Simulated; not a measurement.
Consider Hf in the hcp (Mg type) structure (space group P6_3/mmc, No. 194; a = 3.159 Å, c = 5.000 Å).

Now apply this change: every Hf is replaced by Lu, then cell and atoms are relaxed.

Levels (PAW, earlier PAW set): PBEsol (420 eV, no spin-orbit coupling); r2SCAN (500 eV, no spin-orbit coupling).

The geometry is relaxed with PBEsol.

PBEsol pressure: 0.0 GPa

What does r2SCAN give at this geometry for the pressure?

The pressure goes from zero to 2.7 GPa.

Single points use the geometry relaxed with PBEsol. Their cutoffs differ, which shifts pressures a little. No phonon test of stability was made. All final runs are without spin polarisation.
